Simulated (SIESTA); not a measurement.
**A short convergence ladder for Te (C2, 3 atoms in the cell)**

```xyz
3
Lattice="2.2189 -3.8432 0.0000 2.2189 3.8432 0.0000 0.0000 0.0000 5.9004" Properties=species:S:1:pos:R:3 pbc="T T T"
Te     0.5836     1.0108     3.9336
Te     3.3206     0.0000     0.0000
Te     0.5836    -1.0108     1.9668
```

Base method: LDA PW92, numerical atomic orbitals DZP, PseudoDojo LDA standard norm-conserving potentials (rewritten from UPF to PSML) in SIESTA.

Base settings: XC.functional = LDA; XC.authors = PW92; potentials = PseudoDojo LDA standard; PAO.BasisSize = DZP; PAO.EnergyShift = 0.01 Ry; MeshCutoff = 350 Ry; kgrid.MonkhorstPack = 7 7 4; OccupationFunction = FD; ElectronicTemperature = 232.09 K; MaxSCFIterations = 150.

**The width of Fermi-Dirac smearing**

The mesh stays at the base's, so the ladder's end is converged at best in this setting alone.

Only quantities that move along the ladder and can be compared are tabulated.

```csv
ElectronicTemperature,free energy less the last step's (meV/atom),pressure (GPa),largest difference of a force vector from the last step's (eV/Å),gap on the mesh (eV)
11604.5 K,-869.26,6.19,0.855,0.726
5802.26 K,-151.22,2.32,0.313,0.697
2320.9 K,-6.76,1.14,0.035,0.675
1160.45 K,0.00,1.07,0.000,0.671
```

Widest ElectronicTemperature that holds the pressure within 0.2 GPa of the last step, with all finer ones: 2320.9 K; the step before is off by 1.2 GPa.

Widest ElectronicTemperature that holds the forces within 0.02 eV/Å: not settled: the last two steps still differ by 0.035 eV/Å, over half the tolerance, so the ladder does not show it.

Widest ElectronicTemperature that holds the free energy within 5 meV/atom: not settled: the last two steps still differ by 6.8 meV/atom, over half the tolerance, so the ladder does not show it.

On the base run: the starting cell has typed, rounded lattice constants, without a prior relaxation at this level. Its lattice was rescaled by up to half a per cent. One atom was moved a little off its site on purpose. Spin-orbit coupling is off. Values carry the incompleteness of an atom-centred basis. In the base run, forces exceed 1 eV/Å. Another mesh or the band path of this cell gives a smaller gap, so this value is not converged in the mesh.
